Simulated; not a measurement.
Structures of equal composition on the (100) surface of rock-salt TiC: S on all C sites of the second plane; S on all C sites of the top plane. The slabs share one bottom face, and each structure is named by its start. These are constructed structures in small cells; real faces may alloy, dewet or reconstruct in larger ones, and not all known structures of the face are among them. Slabs of about 13 Å with all that they carry, Fermi-Dirac smearing of 0.1 eV. Bottom of the slabs: a bare face, its two planes held. Relaxed from the named starts with such symmetry as they have, on meshes of like density; energies extrapolated to zero smearing; no spin-orbit coupling, no U. Spin-polarised runs, if any, are marked in brackets, and their order is one that fits the cell; the others ran without spin.

Host crystal: rock-salt TiC, a metal or without a clear band gap (PBE).

Calculation: PBE (plane waves to 420 eV, PAW).

Task: Order them by energy per 1x1 cell (lowest first) at the level PBE.

Result: S on all C sites of the top plane (0.000 eV), S on all C sites of the second plane (2.054 eV (1 C–Ti, 1 S–Ti, 4 Ti–Ti bonds broke))
